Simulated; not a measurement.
## Response to strain in BaZrO3

Start from BaZrO3 in the cubic perovskite structure (space group Pm-3m, No. 221).

```yaml
crystal:
  lattice:
    - [4.22716, 0.00000, 0.00000]
    - [0.00000, 4.22716, 0.00000]
    - [0.00000, 0.00000, 4.22716]
  atoms:
    - { symbol: Ba, position: [0.00000, 0.00000, 0.00000] }
    - { symbol: Zr, position: [0.50000, 0.50000, 0.50000] }
    - { symbol: O, position: [0.50000, 0.00000, 0.50000] }
    - { symbol: O, position: [0.00000, 0.50000, 0.50000] }
    - { symbol: O, position: [0.50000, 0.50000, 0.00000] }
```

Cartesian axes are those of the cell as printed.

Strains are applied to the cell and any free atomic positions relax.

Computed with PBE (plane waves to 420 eV, PAW, spin-orbit coupling left out).

Candidates:
(a) uniaxial strain ε_zz = −3.00 %
(b) uniaxial strain ε_zz = −0.60 %
(c) uniaxial strain ε_zz = −2.40 %
(d) uniaxial strain ε_zz = −1.20 %

Notes on the quantities. energy relative to the base: free energy F.

Order them by energy relative to the base, lowest first.

(b) uniaxial strain ε_zz = −0.60 % (+0.5 meV/atom), (d) uniaxial strain ε_zz = −1.20 % (+2.0 meV/atom), (c) uniaxial strain ε_zz = −2.40 % (+8.6 meV/atom), (a) uniaxial strain ε_zz = −3.00 % (+14 meV/atom)

Stability against distortions was not tested.

The program is a code for electronic structure.
